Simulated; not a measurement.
Cost and result by functional for the adsorption energy of Cl on the 1x1 (101) surface of anatase TiO2 (cut with top plane O), one in a 2x1 cell, started at the site 'over Ti at depth 0.9 Å', in the program (plane waves, PAW). Single points on the PBE structure, on one kind of machine; costs are rough ratios of the slab run's core time (references not counted) to the cheapest single point. r2SCAN's cost holds its higher cutoff (500 against 420 eV). Differences are taken against r2SCAN for comparison alone: no measured value is at hand, so the table doesn't rank accuracy. The points keep PBE's geometry, so the relaxation of a polaron and the settling of charge on one site are left out.

Slab: 37 atoms, 9.4 Å thick at the start under the adsorbate (thin: gaps and levels are the slab's own); k 3x4x1, smearing 0.01 eV, dipole-corrected; 14 atoms held, the rest relaxed; no symmetry held; spin-polarised, ending with about 1.0 μB a cell; orders that need a larger cell were not tried, no spin-orbit, no U, no dispersion correction. At the end it is bonded to Ti. In PBE it is, or lies within 0.03 eV of, the lowest of the starts that converged. These notes are the PBE run's. r2SCAN: The program's check for a lower electronic state was not made. Adsorption energies are against ½ Cl2(g). A negative adsorption energy means that the adsorbate is more stable on the surface than in its reference.

```tsv
functional	relative cost	adsorption energy (eV)	less r2SCAN (eV)
RPBE	1	1.05	0.31
r2SCAN	1	0.74	0.00
PBE (the relaxed run's value)	–	0.92	0.18
```

The values span 0.31 eV, while the single points' costs differ by a factor of roughly 1. Differences are of unrounded values.

The program is an electronic-structure code.
